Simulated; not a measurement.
Data:

```xyz
2
Lattice="-0.1150 3.2255 3.2255 3.2255 -0.1150 3.2255 3.2255 3.2255 -0.1150" Properties=species:S:1:pos:R:3 pbc="T T T"
Cd    -0.0217    -0.0217    -0.0217
Te     1.6057     1.6057     1.6057
```

The numbers are results of PBE with spin-orbit coupling, rigid bands (plane waves, PAW), not measurements. Condition of this run: biaxial stress in (111) of -2 GPa (compression positive) (the target of the relaxation). Geometry: cell and atoms relaxed with PBEsol, then loaded as said.

Task: What conductivity effective mass do dilute holes have at 300 K, taken from the conductivity averaged over directions?

Result: 0.30 mₑ. This is an average: under this stress the holes' mass along [111] differs strongly from that in the (111) plane.

Task: And the band gap?

Result: 0.31 eV at this level; semilocal functionals usually fall short of the measured gap.

Rigid bands, one relaxation time for all states, no polarons. Geometry: cell and atoms relaxed with PBEsol.
